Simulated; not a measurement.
Take GaCuSe₂ in the chalcopyrite structure (space group I-42d, No. 122; a = 5.672 Å, c = 11.263 Å) as the base. Axes: x, y, z lie along a, b, c of the conventional cell.

Computed with PBE (PAW, no spin-orbit coupling).

Modification: the cell is scaled by 1.0261 in all directions, atoms relaxed at fixed cell.

Q: Predict the stress tensor and what it implies for the stiffness.

A: Stress of the strained cell less that of the base (GPa, compression positive):
```
   -3.9     0.0     0.0
    0.0    -3.9     0.0
    0.0     0.0    -3.9
```

Then B = −ΔP/(ΔV/V₀) with ΔV/V₀ = 0.0804 gives secant stiffness values (nonlinear terms included at this strain): B (at held cell shape, above the free-shape value) ≈ 48 GPa.

As a check, the harmonic strain energy −½ V₀ Δσ:ε is 21 meV/atom; the computed energy rise is 24 meV/atom.

Stability against distortions was not tested. All final runs are without spin polarisation.
